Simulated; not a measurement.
Take Sn in the diamond structure (space group Fd-3m, No. 227; a = 6.6558 Å) as the base.

The other end (x = 1) is Si in the diamond structure (space group Fd-3m, No. 227): 20.46 Å³/atom, gap 0.61 eV.

Level of theory: PBE (PAW; 420 eV plane waves; no spin-orbit coupling), earlier PAW set.

Before the change:

- Shortest interatomic distance: 288.2 pm
- Band gap: zero

Modification: Si replaces 37.5 % of the Sn, ordered in a cell of 8 atoms (starting symmetry Pmm2) and fully relaxed.

Tabulated Pauling electronegativity and covalent radius: Sn 1.96, 1.39 Å; Si 1.90, 1.11 Å.

Starting cell:

```
CELL_PARAMETERS angstrom
      0.00000    -3.13144    -3.13144
      0.00000    -3.13144     3.13144
    -12.52578     0.00000     0.00000
ATOMIC_POSITIONS crystal
  Sn 0.00000 0.00000 0.75000
  Si 0.50000 0.50000 0.50000
  Sn 0.00000 0.00000 0.25000
  Si 0.50000 0.50000 0.00000
  Si 0.50000 0.00000 0.62500
  Sn 0.00000 0.50000 0.37500
  Sn 0.50000 0.00000 0.12500
  Sn 0.00000 0.50000 0.87500
```

**Question.** Estimate the effect on the mixing energy, shortest interatomic distance and band gap.

**Answer.** The mixing energy amounts to +0.15 eV/atom (to 0.01 eV only: unlike meshes or grids); the shortest interatomic distance decreases by 38.4 pm to 249.8 pm; the band gap remains zero.

Each cell is one ordered arrangement of few atoms, which overstates ordering effects compared with a random alloy. No phonon test of stability was made. All final runs are without spin polarisation. The zero or small gap of Sn5Si3 can change with the level of theory.
